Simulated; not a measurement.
We consider A15 Cr₃Si, described by PBEsol-D3(BJ) (PAW).

Settings: plane-wave cutoff 520 eV, 12×12×12 k mesh, Fermi–Dirac smearing 0.05 eV, no spin polarisation, scalar-relativistic PAW data made under PBE.

Equation-of-state points:

```
V (Å³/atom)  E − E_lowest (meV/atom)
-----------  -----------------------
10.192                         38.19
10.409                         16.36
10.626                          3.94
10.843                          0.00
11.060                          3.71
11.277                         14.31
11.494                         31.11
```

Task: Estimate the bulk modulus and its pressure derivative from these points.

Result: V0 = 10.843 Å³/atom, B0 = 282 GPa, B′ = 4.2 (fit to the energies at full precision).

The computed numbers hold no vibrational or temperature effects.

The program is a code for electronic structure.
